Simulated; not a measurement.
# OH on the 1x1 (111) surface of fcc Pd, one in a 2x2 cell, started at the site 'bridge Pd-Pd (span 2.8 Å)'

Computed with PBE (plane waves to 420 eV, PAW).

Model: 18-atom slab, 6.8 Å thick at the start under the adsorbate (thin: gaps and levels are the slab's own), 6x6x1 mesh, Fermi-Dirac 0.1 eV, dipole correction, 8 atoms held, the rest relaxed; no symmetry held; no spin, no spin-orbit, no U, no dispersion correction. At the end it is bonded to 2 Pd. In PBE it is, or lies within 0.03 eV of, the lowest of the starts that converged.

```yaml
adsorption energy against H2O(g) − ½ H2(g): 0.66 eV
work_function_of_the_top_face: 5.04 eV
change_of_the_work_function: -0.20 eV
change_of_the_step_from_the_bottom_to_the_top_vacuum_level_against_the_clean_slab: -0.18 eV
energy_released_by_relaxation: 0.25 eV
height of the binding atom over the mean of the host atoms within 0.3 Å of the top one: 3.118 bohr
nearest_host_atoms_of_the_binding_atom: Pd at 2.13 Å, Pd at 2.13 Å, Pd at 2.95 Å
largest_move_of_a_host_atom: 0.13 Å
cost: about 14 core-minutes (a rough figure)
```

A negative adsorption energy means that the adsorbate is more stable on the surface than in its reference.
